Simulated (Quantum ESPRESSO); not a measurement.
Input and output of a self-consistent single point for PbF2 (Fm-3m, 3 atoms in the cell) (Quantum ESPRESSO)

Method: PBE, SSSP 1.1.2 efficiency (PBE) pseudopotentials (plane waves; Quantum ESPRESSO).

The input file:

```fortran
&control
   calculation = 'scf',
   prefix = 'pwscf',
   outdir = './work',
   pseudo_dir = './',
   tprnfor = .true.,
   tstress = .true.,
/
&system
   ibrav = 0,
   nat = 3,
   ntyp = 2,
   ecutwfc = 55,
   ecutrho = 440,
   occupations = 'smearing',
   smearing = 'fermi-dirac',
   degauss = 0.00147,
/
&electrons
   conv_thr = 1.0d-10,
   mixing_beta = 0.4,
/
ATOMIC_SPECIES
Pb   207.2000  Pb.pbe-dn-kjpaw_psl.0.2.2.UPF
F     18.9984  f_pbe_v1.4.uspp.F.UPF
CELL_PARAMETERS angstrom
   0.000000000     2.970000000     2.970000000
   2.970000000     0.000000000     2.970000000
   2.970000000     2.970000000     0.000000000
ATOMIC_POSITIONS crystal
Pb    0.000000000    0.000000000    0.000000000
F     0.250000000    0.250000000    0.250000000
F     0.750000000    0.750000000    0.750000000
K_POINTS automatic
7 7 7  0 0 0
```

Log, with long lists cut:

```
     file Pb.pbe-dn-kjpaw_psl.0.2.2.UPF: wavefunction(s)  6S renormalized
     Message from routine setup:
     using ibrav=0 with symmetry is DISCOURAGED, use correct ibrav instead
     G-vector sticks info
     --------------------
     sticks:   dense  smooth     PW     G-vecs:    dense   smooth      PW
     Sum        1915     955    283                55345    19579    3143

     bravais-lattice index     =            0
     lattice parameter (alat)  =       7.9373  a.u.
     unit-cell volume          =     353.5867 (a.u.)^3
     number of atoms/cell      =            3
     number of atomic types    =            2
     number of electrons       =        28.00
     number of Kohn-Sham states=           18
     kinetic-energy cutoff     =      55.0000  Ry
     charge density cutoff     =     440.0000  Ry
     scf convergence threshold =      1.0E-10
     mixing beta               =       0.4000
     number of iterations used =            8  plain     mixing
     Exchange-correlation=  SLA  PW   PBX  PBC
                           (   1   4   3   4   0   0   0)

     crystal axes: (cart. coord. in units of alat)
               a(1) = (   0.000000   0.707107   0.707107 )
               a(2) = (   0.707107   0.000000   0.707107 )
               a(3) = (   0.707107   0.707107   0.000000 )

     reciprocal axes: (cart. coord. in units 2 pi/alat)
               b(1) = ( -0.707107  0.707107  0.707107 )
               b(2) = (  0.707107 -0.707107  0.707107 )
               b(3) = (  0.707107  0.707107 -0.707107 )

     ./Pb.pbe-dn-kjpaw_psl.0.2.2.UPF
     Pseudo is Projector augmented-wave + core cor, Zval = 14.0
     Shape of augmentation charge: PSQ
     Using radial grid of 1281 points,  6 beta functions with:
     Q(r) pseudized with 0 coefficients

     ./f_pbe_v1.4.uspp.F.UPF
     Pseudo is Ultrasoft, Zval =  7.0
     Using radial grid of  799 points,  4 beta functions with:
     Q(r) pseudized with  8 coefficients,  rinner =    0.950   0.950   0.950

     atomic species   valence    mass     pseudopotential
     Pb               14.00   207.20000     Pb( 1.00)
     F                 7.00    18.99840     F ( 1.00)

     48 Sym. Ops., with inversion, found

   Cartesian axes

     site n.     atom                  positions (alat units)
         1        Pb     tau(   1) = (   0.0000000   0.0000000   0.0000000  )
         2        F      tau(   2) = (   0.3535534   0.3535534   0.3535534  )
         3        F      tau(   3) = (   1.0606602   1.0606602   1.0606602  )

     number of k points=    20  Fermi-Dirac smearing, width (Ry)=  0.0015
                       cart. coord. in units 2pi/alat
        k(    1) = (   0.0000000   0.0000000   0.0000000), wk =   0.0058309
        k(    2) = (   0.1010153   0.1010153  -0.1010153), wk =   0.0466472
        k(    3) = (   0.2020305   0.2020305  -0.2020305), wk =   0.0466472
   [... 17 lines left out ...]

     Dense  grid:    55345 G-vectors     FFT dimensions: (  54,  54,  54)

     Smooth grid:    19579 G-vectors     FFT dimensions: (  40,  40,  40)

     Initial potential from superposition of free atoms

     starting charge      27.9976, renormalised to      28.0000

     Self-consistent Calculation

     iteration #  1     ecut=    55.00 Ry     beta= 0.40
     Davidson diagonalization with overlap
     ethr =  1.00E-02,  avg # of iterations =  4.7

     total energy              =    -967.85804602 Ry
     estimated scf accuracy    <       0.50074465 Ry

     iteration #  2     ecut=    55.00 Ry     beta= 0.40
     Davidson diagonalization with overlap
     ethr =  1.79E-03,  avg # of iterations =  2.0

     total energy              =    -967.98297464 Ry
     estimated scf accuracy    <       0.03711098 Ry

     iteration #  3     ecut=    55.00 Ry     beta= 0.40
     Davidson diagonalization with overlap
     ethr =  1.33E-04,  avg # of iterations =  5.2

     total energy              =    -967.99585601 Ry
     estimated scf accuracy    <       0.00724467 Ry

   [... 11 blocks of this kind left out ...]

     iteration # 15     ecut=    55.00 Ry     beta= 0.40
     Davidson diagonalization with overlap
     ethr =  1.47E-12,  avg # of iterations =  1.0

     total energy              =    -967.99696728 Ry
     estimated scf accuracy    <          1.5E-10 Ry

     iteration # 16     ecut=    55.00 Ry     beta= 0.40
     Davidson diagonalization with overlap
     ethr =  5.37E-13,  avg # of iterations =  4.0

     End of self-consistent calculation

          k = 0.0000 0.0000 0.0000 (  2421 PWs)   bands (ev):

   -15.9709 -15.3618  -9.3679  -9.3679  -9.3679  -9.3141  -9.3141   0.4138
     2.6396   2.6396   2.6396   3.1381   3.1381   3.1381  11.8354  11.8354
    11.8354  15.6918

          k = 0.1010 0.1010-0.1010 (  2451 PWs)   bands (ev):

   -15.9330 -15.3964  -9.3603  -9.3603  -9.3280  -9.3138  -9.3138   0.0951
     2.4889   2.6011   2.6011   3.1056   3.1056   3.6332  11.1920  11.9962
    11.9962  16.7976

   [... 18 blocks of this kind left out ...]

     the Fermi energy is     5.5255 ev

!    total energy              =    -967.99696728 Ry
     estimated scf accuracy    <          1.2E-11 Ry
     smearing contrib. (-TS)   =      -0.00000000 Ry
     internal energy E=F+TS    =    -967.99696728 Ry

     The total energy is F=E-TS. E is the sum of the following terms:
     one-electron contribution =     -80.22309378 Ry
     hartree contribution      =      61.37384070 Ry
     xc contribution           =     -63.10442383 Ry
     ewald contribution        =    -157.60413360 Ry
     one-center paw contrib.   =    -728.43915676 Ry

     convergence has been achieved in  16 iterations

     Forces acting on atoms (cartesian axes, Ry/au):

     atom    1 type  1   force =     0.00000000    0.00000000    0.00000000
   [... zero for the other atoms too ...]

     Total force =     0.000000     Total SCF correction =     0.000000

          total   stress  (Ry/bohr**3)                   (kbar)     P=       21.94
   0.00014917   0.00000000   0.00000000           21.94        0.00        0.00
   0.00000000   0.00014917   0.00000000            0.00       21.94        0.00
   0.00000000   0.00000000   0.00014917            0.00        0.00       21.94

   JOB DONE.
```

The run converged in 16 iterations.

The starting cell has typed, rounded lattice constants, without a prior relaxation at this level.
